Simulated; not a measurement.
Consider the formation energy of SiN2 (Pa-3) from the elements. Reaction: Si (diamond) + N2 (gas) → SiN2 (Pa-3). A negative value means that the right-hand side lies lower. The value is per atom of the solid.

SiN2 (Pa-3), 12 atoms in the cell; this is a structure built by hand that this text hasn't matched to a measured one, k-point mesh 8×8×8 on the run's own vectors.
```
CELL_PARAMETERS angstrom
      4.47090     0.00000     0.00000
      0.00000     4.47090     0.00000
      0.00000     0.00000     4.47090
ATOMIC_POSITIONS crystal
  Si 0.00000 0.50000 0.50000
  Si 0.50000 0.00000 0.50000
  Si 0.00000 0.00000 0.00000
  Si 0.50000 0.50000 0.00000
  N  0.59503 0.90497 0.09503
  N  0.09503 0.59503 0.90497
  N  0.59503 0.59503 0.59503
  N  0.40497 0.40497 0.40497
  N  0.90497 0.09503 0.59503
  N  0.90497 0.40497 0.09503
  N  0.09503 0.90497 0.40497
  N  0.40497 0.09503 0.90497
```

Si (diamond, Fd-3m), 2 atoms in the cell, k-point mesh 10×10×10 on the run's own vectors. Conventional cell: a = 5.4700 Å, b = 5.4700 Å, c = 5.4700 Å, α = 90.00°, β = 90.00°, γ = 90.00°.

An isolated N2 molecule (singlet) in a box of 11 × 11 × 13 Å.

Computed with an electronic-structure code (plane waves, PAW), the program's default PAW set, cutoff 420 eV. The structures are at rest with PBE; other levels are single points on them. HSE06 runs on coarser k-point meshes, mended by the PBE difference between the two meshes. Neutral cells; Fermi-Dirac smearing of at most 0.05 eV in the solids, energies taken to zero width. The lattices are those relaxed with PBE, so at other levels the solids can be strained, which adds to the spread. A dispersion term (D3(BJ), or D4 for r2SCAN) was computed beside these levels and is taken off wherever the name lacks it. Nuclei at rest; no vibrational terms. The structures are the rest points that the relaxations reached, not proven lowest.

Problem. Give the value at the level PBE.

Solution. -0.46 eV/atom, for Si (diamond) + N2 (gas) → SiN2 (Pa-3).

Problem. How does the value move with the functional?

Solution. 
```
Method  value (eV/atom)  less PBE
------  ---------------  --------
HSE06             -0.56     -0.10
```

The levels span 0.10 eV/atom, from HSE06 (-0.56) to PBE (-0.46).

The program is a code for electronic structure.
